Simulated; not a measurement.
**Cu₃SbS₄ (space group I-42m, No. 121)**

Cu$_{3}$SbS$_{4}$ is modelled in the tetragonal space group I-42m (No. 121), Pearson symbol tI16. Conventional cell: a = b = 5.340 Å, c = 10.635 Å, α = β = γ = 90.00°. S on 8i is coordinated by 3 Cu at 2.260–2.263 Å and 1 Sb at 2.468 Å (tetrahedral). Sb on 2a sees 4 S at 2.468 Å (tetrahedral). Cu1 on 4d is surrounded by 4 S at 2.260 Å (tetrahedral). Cu2 on 2b has 4 S at 2.263 Å (tetrahedral). (Neighbours: up to the widest gap in distance over summed covalent radii, below 1.35, at either atom; cation-cation and far metal-metal contacts left out.)
(The calculation used a cell of 8 atoms; values per cell refer to that cell.)

Computed with PBEsol (PAW, without spin-orbit coupling). Γ-centred 12×12×12 mesh, Fermi–Dirac width 0.05 eV.

- Volume per atom: 18.95 Å³
- Density: 4.83 g/cm³
- Band gap: zero
- Total energy: -3714.502 eV/atom (σ→0; compares only within this code and set-up)

Spin-orbit coupling, missing from the scalar runs, can matter with Sb. Whether these cells are dynamically stable was not tested. All final runs are without spin polarisation.
